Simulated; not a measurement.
Unnamed-code run on BaCaNbInO6 (P1, 10 atoms in the cell): self-consistent single point.

Method: PBE0, default PAW files made with PBE (plane waves; the unnamed code).

```
CELL_PARAMETERS angstrom
      0.00000     4.15881     4.15881
      4.15881     0.00000     4.15881
      4.15881     4.15881     0.00000
ATOMIC_POSITIONS crystal
  Ba 0.25637 0.22433 0.27104
  Ca 0.76099 0.74303 0.76363
  Nb 0.48105 0.50863 0.51774
  In 0.99575 0.99175 0.01568
  O  0.75445 0.24755 0.23317
  O  0.73113 0.26033 0.73760
  O  0.23458 0.76410 0.72018
  O  0.26242 0.76518 0.24232
  O  0.77198 0.72013 0.25593
  O  0.25128 0.27496 0.74271
```

Reference input (self-consistent single point, DFT, PBE0, plane waves, default PAW files made with PBE): basis.ecutwfc = 420 eV; kpoints.mp_grid.grid = 3 3 3; hamiltonian.xc = pbe0; hamiltonian.pseudopotentials = {kind: paw} (the program's default PAW files); scf.occupations.method = fixed. This run's input differs from it in these lines:

Unnamed-code input:
```diff
@@ -19,3 +19,3 @@
 kpoints:
-  mp_grid: { grid: [3, 3, 3] }
+  mp_grid: { grid: [3, 3, 3], shift: [0.5, 0.5, 0.5] }
 hamiltonian:
```

Output (repeated stretches shortened):

```
   [... inner SCF lines left out ...]
SCF 1 stopped early in 3 iterations: F = -21330.774603 eV  dr2 = 2.30e-4
Functional: x = 0.75 pbe(κ = 0.804, μ = 0.2195149727645171) + 0.25 exact, c = pbe(β = 0.06672455060314922)
Exchange kernel: α = 0.2500, full range, Wigner–Seitz truncation, v(0) = 8566.0070 eV·Å³, q-mesh 3×3×3, nearest image of the exchange supercell L = 17.64 Å, …
SCF 2 stopped early in 9 iterations: F = -21339.950195 eV  dr2 = 1.45e-6
hybrid outer 1: dexx = +6.524e-2 eV, tail = 8.08e-5 eV
   [... lines left out ...]
hybrid outer 2: dexx = +1.858e-6 eV, tail = 2.62e-8 eV, Δε = 3.07e-3 eV (about 6.01e-5 eV left of the loop's levels), ΔF = 1.66e-2 eV/Å (tail 1.50e-3)
Exchange kernel: α = 0.2500, full range, Wigner–Seitz truncation, v(0) = 8566.0070 eV·Å³, q-mesh 3×3×3, nearest image of the exchange supercell L = 17.64 Å, …
SCF 4 converged in 2 iterations: F = -21339.949583 eV  dr2 = 3.20e-10
hybrid outer 3: dexx = +8.506e-10 eV, tail = 7.15e-10 eV, Δε = 6.38e-5 eV (about 1.19e-5 eV left of the loop's levels), ΔF = 2.55e-4 eV/Å (tail 2.08e-4)
hybrid SCF converged: 3 outer / 17 inner (+3 warm-up), last move |dexx| = 8.51e-10 eV, tail = 7.15e-10 eV
Stability not checked (fock_operator)
Free energy (F): -21339.949583 eV
Frozen-core exchange: fock
Internal energy: -21339.949583 eV  (E = F + TS)
E sigma→0 (E₀):  -21339.949583 eV
Fermi energy:    7.362622 eV
--- Forces (eV/Å), atoms counted from 1 ---
  atom   1  Ba     0.30627073    -0.69316736     0.38839909
  atom   2  Ca     0.12567031     0.50362006    -0.08289975
  atom   3  Nb    -1.80963749     0.33461336     0.61715012
  atom   4  In    -0.98899008    -0.77807902     0.48250190
   [... lines left out ...]
  atom  10  O     -0.39417426    -0.44173270     0.55166580
--- Stress (GPa, compression-positive) ---
       -4.182531       0.394597       1.612194
        0.394597      -6.577148      -0.254288
        1.612194      -0.254288      -6.126741
  P = ⅓ Tr σ = -5.6288 GPa (-56.288 kbar)
  The stress holds the Pulay correction. Without it, at fixed plane waves, as pw.x and ABINIT print it: P = -6.0118 GPa
```

The run converged, with 20 iterations in all over 4 SCF loops. Against the reference run the free energy hardly moves (within 1 meV/atom), the pressure moves little (-5.62 to -5.63 GPa), the largest force moves little (3.519 to 3.520 eV/Å) and the gap on the mesh goes from 5.350 to 5.498 eV.

The starting cell comes from a database of computed structures (which also holds hypothetical and non-ambient phases and stackings), without a prior relaxation at this level. Its atoms were displaced at random from the sites of space group no. 216. Forces in this geometry exceed 1 eV/Å. The unnamed code's pressure includes its estimate of the finite-basis (Pulay) stress. Another mesh or the band path of this cell gives a smaller gap, so this value is not converged in the mesh.

Cost on one core of a shared machine: roughly 5 min.
